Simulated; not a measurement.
A 32-atom cell of (Al,Ga)As started in the zinc blende structure, site fractions Al 0.625, Ga 0.375, short-range order -0.24 among the nearest mixed sites (0 is random, a negative value favours unlike neighbours), space group C222 at the end, an ordered arrangement that its symmetry holds. The mixed sublattice has 16 sites.

The mixing enthalpy is taken against the end members in the zinc blende type, relaxed in the same cell and mesh.

The numbers are results of PBE (plane waves to 420 eV, PAW), not measurements. No spin–orbit coupling; PBE gaps are too small against experiment. Its k-point mesh 3×3×3, Fermi–Dirac width 0.01 eV.

```json
[
 {"cell": "AlAs", "energy at zero smearing (eV)": "-86313.852"},
 {"cell": "GaAs", "energy at zero smearing (eV)": "-138237.745"},
 {"cell": "Al5Ga3As8", "energy at zero smearing (eV)": "-105785.211"}
]
```

Task: Work out the mixing enthalpy per mixed site and the interaction parameter Ω of a regular solution.

Result: With x = 6/16 of the second end member, ΔH = [-105785.211 − 10/16 × (-86313.852) − 6/16 × (-138237.745)] / 16 = 6.3 meV against the separate end members. Ω = ΔH / x(1 − x) = 27 meV.
